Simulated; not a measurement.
Response to strain in ZnCu2SnSe4

Consider ZnCu2SnSe4 (space group I-42m, No. 121; a = 5.661 Å, c = 11.308 Å). Axes: x, y, z lie along a, b, c of the conventional cell.

Strains are applied to the cell and any free atomic positions relax; under biaxial strain the out-of-plane vector relaxes too.

Level of theory: Kohn–Sham DFT with the PBEsol functional, run with PAW and 420 eV plane waves, scalar-relativistic without spin-orbit coupling.

Notes on the quantities. pressure: mean of the normal stresses, compression positive; energy relative to the base: free energy F.

| change | pressure | energy relative to the base | shortest interatomic distance | space group |
|---|---|---|---|---|
| base | 0.0 GPa | 0 meV/atom | 2.381 Å | I-42m (No. 121) |
| biaxial strain −2.89 %, plane normal [001], relaxed out of plane | 1.5 GPa | +9.0 meV/atom | 2.366 Å | I-42m (No. 121) |
| isotropic strain −0.82 % | 1.7 GPa | +3.0 meV/atom | 2.361 Å | I-42m (No. 121) |
| uniaxial strain ε_xx = −2.77 % | … | … | … | I222 (No. 23) |

### Question
Complete the table.

### Answer

- uniaxial strain ε_xx = −2.77 %, pressure: 2.0 GPa
- uniaxial strain ε_xx = −2.77 %, energy relative to the base: +4.9 meV/atom
- uniaxial strain ε_xx = −2.77 %, shortest interatomic distance: 2.359 Å

A case with no gap was solved on a k-mesh chosen for an insulator, which is coarse for it. Stability against distortions was not tested. The final runs are not spin-polarised.
